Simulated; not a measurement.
Defect migration in zinc-blende AlP: interstitial Li, charge state +1. All values below come from PBE, PAW (plane waves to 420 eV).

Cell of 64 host sites held at the relaxed PBE lattice; a 2×2×2 k-point mesh shifted by half a step; Fermi-Dirac width 0.01 eV, spin-restricted; finite-size errors left in. Energies are static. The charge state is imposed; whether it is stable for some Fermi level was not computed. Sites that were not tried may lie lower.

Barriers: single points on a 3×3×3 k-point mesh shifted by half a step at the bands' geometries.

Relaxed starting cell (atoms counted from 1):

```
CELL_PARAMETERS angstrom
     11.01654     0.00000     0.00000
      0.00000    11.01654     0.00000
      0.00000     0.00000    11.01654
ATOMIC_POSITIONS crystal
  Al 0.99985 0.99970 0.00029
  Al 0.99833 0.99811 0.50266
  Al 0.99831 0.50207 0.99870
  Al 0.99984 0.50050 0.50109
  Al 0.50227 0.99810 0.99871
  Al 0.50066 0.99967 0.50110
  Al 0.50065 0.50050 0.00028
  Al 0.50223 0.50201 0.50261
  P  0.12456 0.12434 0.37639
  P  0.12438 0.12419 0.87470
  P  0.12437 0.62609 0.37659
  P  0.12549 0.62523 0.87552
  P  0.62630 0.12417 0.37660
  P  0.62546 0.12526 0.87552
  P  0.62544 0.62522 0.37549
  P  0.62537 0.62518 0.87558
  Al 0.99416 0.25010 0.25069
  Al 0.99975 0.25010 0.75070
  Al 0.99974 0.75010 0.25066
  Al 0.99993 0.75009 0.75071
  Al 0.50645 0.25007 0.25069
  Al 0.50083 0.25007 0.75071
  Al 0.50084 0.75009 0.25070
  Al 0.50062 0.75007 0.75067
  P  0.12456 0.37581 0.12496
  P  0.12438 0.37599 0.62666
  P  0.12437 0.87409 0.12475
  P  0.12547 0.87492 0.62586
  P  0.62627 0.37599 0.12476
  P  0.62542 0.37488 0.62583
  P  0.62544 0.87492 0.12588
  P  0.62538 0.87498 0.62578
  Al 0.25028 0.99394 0.25065
  Al 0.25027 0.99955 0.75070
  Al 0.25027 0.50622 0.25068
  Al 0.25029 0.50062 0.75066
  Al 0.75029 0.99954 0.25066
  Al 0.75030 0.99972 0.75067
  Al 0.75029 0.50062 0.25065
  Al 0.75026 0.50043 0.75067
  P  0.37604 0.12435 0.12496
  P  0.37618 0.12419 0.62670
  P  0.37618 0.62611 0.12481
  P  0.37510 0.62523 0.62582
  P  0.87427 0.12421 0.12479
  P  0.87516 0.12528 0.62585
  P  0.87513 0.62524 0.12587
  P  0.87518 0.62520 0.62580
  Al 0.25029 0.25007 0.99457
  Al 0.25027 0.25006 0.50681
  Al 0.25028 0.75009 0.00014
  Al 0.25026 0.75008 0.50124
  Al 0.75028 0.25009 0.00013
  Al 0.75029 0.25007 0.50125
  Al 0.75027 0.75007 0.00034
  Al 0.75028 0.75007 0.50101
  P  0.37599 0.37578 0.37639
  P  0.37617 0.37598 0.87469
  P  0.37616 0.87408 0.37659
  P  0.37510 0.87493 0.87552
  P  0.87426 0.37598 0.37659
  P  0.87512 0.37491 0.87551
  P  0.87513 0.87493 0.37549
  P  0.87517 0.87498 0.87559
  Li 0.25028 0.25007 0.25068
```
Cell charge +1.

End state 1 differs by these moves (Å; atoms that move under 0.08 Å are left out):

```tsv
atom	element	Δx	Δy	Δz
7	Al	0.09	0.08	-0.09
16	P	0.05	0.05	-0.05
21	Al	0.02	-0.09	0.09
35	Al	-0.09	0.02	0.09
49	Al	-0.09	-0.09	-0.02
65	Li	1.38	1.38	-1.38
```

Give the forward and backward barriers to end state 1 at the level PBE, PAW.

forward 0.75 eV, backward 0.36 eV; at the saddle point atom 65 has neighbours 3 Al at 2.46; 3 P at 2.32 Å. The saddle point's order was not checked, and it lies on a symmetry element of the cell, where a band can be held.
